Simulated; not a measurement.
**A self-consistent single point of Li2Pd (P6/mmm, 3 atoms in the cell) with the unnamed code**

Level of theory: PBEsol, PAW files made with PBE (plane waves; the unnamed code).

Input as run:

Unnamed-code input:
```yaml
# Li2Pd
crystal:
  lattice:
    - [4.205120, 0.000000, 0.000000]
    - [-2.102560, 3.641741, 0.000000]
    - [0.000000, 0.000000, 2.679860]
  atoms:
    - { symbol: Li, position_ang: [-0.000002, 2.427829, 1.339930] }
    - { symbol: Li, position_ang: [2.102562, 1.213912, 1.339930] }
    - { symbol: Pd, position_ang: [0.000000, 0.000000, 0.000000] }
kpoints:
  mp_grid: { grid: [9, 9, 12] }
hamiltonian:
  xc: pbesol
  pseudopotentials: { paw: { folder: ./paw }, kind: paw }
scf:
  occupations: { method: fermi_dirac, width: 0.1 eV }
output:
  forces: true
  eigenvalues: true
  stress: true
```

Output (repeated stretches shortened):

```
WARN the atoms were moved onto the symmetric positions of the space group found under crystal.symmetry.tolerance 1.0e-5 (fractional …
WARN basis.ecutwfc = 420 eV, the default
WARN dft: RAYON_NUM_THREADS=1 ignored (pool sized by the plan → 1); use --threads N
Pseudopotentials: kind: paw
Pseudopotential: Li, paw, valence charge 3
Pseudopotential: Pd, paw, valence charge 18
Crystal: 3 atoms, lattice volume = 41.039 Å³
Basis set: ecut = 420 eV, 807 PW (Γ), exchange–correlation on 60×60×36 points (8 copies of the dense FFT grid, shifted against one another)
Bands: 16, of which v1, the nominal top of the filled ones, is band 12 counted from 1 (11 counted from 0)
Symmetry: 24 space group operations
Space group: P6/mmm (ITA 191), of the structure as read, at distance tolerance 3.4e-5 Å
k-points: 84 of 972
PAW frozen core: Pd, regenerated for the run's functional, and the local potential with it
Initial density: superposition of atomic densities (chi_scale 0.1, normalization cell, long waves kept (reshape's long-wave potential 0.00 eV rms))
Initial wavefunctions: pseudopotential atomic-orbital guess
Eigensolver: davidson
Functional: x = pbesol(κ = 0.804, μ = 0.12345679012345678), c = pbesol(β = 0.046)
SCF iter   1: F=—  HF=-7321.887941 eV  |F-HF|=—  |Δ(HF+E_count)|=         —  Δρ=3.10e-1  dr2=6.61e1  ethr=3.10e-3  ⟨swp⟩=4.5  Hψ=5639  notcnv=0
all-band conjugate gradients solve this SCF's bands
preconditioner: auto → none
SCF iter   2: F=—  HF=-7316.779845 eV  |F-HF|=—  |Δ(HF+E_count)|=    5.11e0  Δρ=1.87e-1  dr2=2.58e1  ethr=3.10e-3  ⟨swp⟩=2.2  Hψ=3034  notcnv=0
SCF iter   3: F=—  HF=-7313.751610 eV  |F-HF|=—  |Δ(HF+E_count)|=    3.03e0  Δρ=1.99e-2  dr2=3.14e-1  ethr=3.10e-3  ⟨swp⟩=3.2  Hψ=3023  notcnv=0
SCF iter   4: F=—  HF=-7313.705319 eV  |F-HF|=—  |Δ(HF+E_count)|=   4.63e-2  Δρ=6.52e-3  dr2=1.83e-2  ethr=1.31e-3  ⟨swp⟩=2.0  Hψ=2264  notcnv=0
SCF iter   5: F=—  HF=-7313.702333 eV  |F-HF|=—  |Δ(HF+E_count)|=   2.99e-3  Δρ=1.35e-3  dr2=1.59e-3  ethr=7.63e-5  ⟨swp⟩=2.5  Hψ=2056  notcnv=0
SCF iter   6: F=—  HF=-7313.701969 eV  |F-HF|=—  |Δ(HF+E_count)|=   3.64e-4  Δρ=5.83e-4  dr2=1.64e-4  ethr=6.61e-6  ⟨swp⟩=2.1  Hψ=1895  notcnv=0
SCF iter   7: F=—  HF=-7313.701939 eV  |F-HF|=—  |Δ(HF+E_count)|=   2.97e-5  Δρ=4.12e-5  dr2=5.38e-7  ethr=6.85e-7  ⟨swp⟩=2.1  Hψ=1679  notcnv=0
SCF iter   8: F=—  HF=-7313.701928 eV  |F-HF|=—  |Δ(HF+E_count)|=   1.13e-5  Δρ=8.69e-6  dr2=6.08e-8  ethr=4.17e-10  ⟨swp⟩=5.6  Hψ=6299  notcnv=0
SCF iter   9: F=-7313.701928 eV  HF=-7313.701928 eV  |F-HF|=4.27e-10  |Δ(HF+E_count)|=   1.31e-8  Δρ=1.04e-6  dr2=5.37e-10  ethr=2.54e-10  ⟨swp⟩=2.3  Hψ=4238  notcnv=0
SCF 1 converged in 9 iterations: F = -7313.701928 eV  dr2 = 5.37e-10
SCF converged after 9 iterations
Free energy (F): -7313.701928 eV
Harris-Foulkes:  -7313.701928 eV  (|F-HF|=4.27e-10)
Internal energy: -7313.672562 eV  (E = F + TS)
E sigma→0 (E₀):  -7313.687245 eV
Entropy (-TS):   -0.029366 eV (-9.789 meV/atom)
Fermi energy:    8.565766 eV
--- Per-component energies (eV) ---
  E_band       = -470.915019
  E_kinetic    = 485.249805
  E_local      = -3138.621371  (includes V_loc(G=0)·N_el)
  E_nonlocal   = 332.892142
  E_hartree    = 1254.626796
  E_xc         = -155.854394
  E_vxc        = -198.326515  (∫ρ·V_xc dr)
  E_paw        = -3791.273388  (= ΣΔE_a)
  E_vpaw       = -461.361895  (= ΣTr[D̂ρ^β])
  E_aug_tail   = 0.000724  (compensation charges beyond the density's cutoff)
  E_ewald      = -2300.995400
  E_core_change = 0.302525  (= ΣΔE_core)
  E_smearing   = -0.029366  (= −TS)
  E_closure    = 0.000000  (closes the sum)
  Σ components = -7313.701928   (vs F -7313.701928, Δ=0.00e0)
--- Forces (eV/Å), atoms counted from 1 ---
  atom   1  Li     0.00000000    -0.00000000     0.00000000
   [... zero for the other atoms too ...]
  max |Σ_I F_I| component: 1.16e-18 eV/Å
--- Stress (GPa, compression-positive) ---
       -0.173718       0.000000      -0.000000
        0.000000      -0.173718      -0.000000
       -0.000000      -0.000000      -0.914586
  P = ⅓ Tr σ = -0.4207 GPa (-4.207 kbar)
  The stress holds the Pulay correction. Without it, at fixed plane waves, as pw.x and ABINIT print it: P = -0.4367 GPa
--- Band table (eV; the first three rows and the last of 84) ---
  k-point 0: bands = ["-75.3653", "-41.0999", "-41.0999", "-41.0015", "-36.6235", "-36.5170", "3.2799", "4.7400", "5.5251", "5.5251", "7.4865", "7.4865", "12.6745", "12.6745", "14.1198", "14.1198"]
  k-point 1: bands = ["-75.3635", "-41.0980", "-41.0980", "-41.0212", "-36.6214", "-36.5154", "3.4438", "4.8591", "5.5788", "5.5788", "7.2623", "7.2623", "13.0143", "13.0143", "14.1674", "14.1674"]
  k-point 2: bands = ["-75.3587", "-41.0928", "-41.0928", "-41.0749", "-36.6156", "-36.5109", "3.8730", "5.2491", "5.7291", "5.7291", "6.7416", "6.7416", "13.8914", "13.8914", "14.3081", "14.3081"]
  k-point 83: bands = ["-75.3390", "-41.2909", "-41.0723", "-41.0723", "-36.5429", "-36.5429", "4.9495", "4.9495", "6.3528", "6.3528", "7.4552", "9.9952", "10.7606", "10.7606", "14.0449", "15.4317"]
```

The run converged in 9 iterations.

The starting cell comes from a database of computed structures (which also holds hypothetical and non-ambient phases and stackings), without a prior relaxation at this level. Spin polarisation is off. The unnamed code's pressure includes its estimate of the finite-basis (Pulay) stress.
